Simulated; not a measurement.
Starting structure for a constructed model of the (111) surface of fcc Ir, a pseudomorphic layer of Rh in the host's stacking (bottom of the slab: a bare face, its two planes held).

```
CELL_PARAMETERS angstrom
      2.73720     0.00000     0.00000
     -1.36860     2.37048     0.00000
      0.00000     0.00000    30.00000
ATOMIC_POSITIONS crystal
  Ir 0.33333 0.66667 0.27224
  Ir 0.66667 0.33333 0.34674
  Ir 0.00000 0.00000 0.42123
  Ir 0.33333 0.66667 0.49573
  Ir 0.66667 0.33333 0.57023
  Ir 0.00000 0.00000 0.64473
  Rh 0.33333 0.66667 0.72776
```

All values below come from PBE (plane waves to 420 eV, PAW).

Set-up: 7 atoms, 13.7 Å thick at the start with caps and adatoms (thin: gaps and levels are the slab's own); mesh 16x16x1; 0.1 eV smearing; dipole correction on; 2 atoms held, the rest relaxed; held to the start's symmetry, so lower structures may exist; no spin, no spin-orbit, no U. Held atoms (counted from 1): 1, 2.

Which atoms move most when this structure relaxes, how far, and what energy is gained?

the energy falls by 0.32 eV. In PBE it is, or lies within 0.01 eV a 1x1 cell of, the lowest of the 2 structures of its composition computed so far; subsurface sites and larger cells were not tried. Moves over a fifth of the largest (Å, atoms counted from 1):

```csv
atom,Δx,Δy,Δz
Rh7,0.00,0.00,-0.34
```

Path of the relaxation:

```tsv
step	E − E_final (eV)	largest force component (eV/Å)
1	0.317	1.560
2	0.031	0.319
3	0.007	0.203
4	0.000	0.015
5	0.000	0.015
```
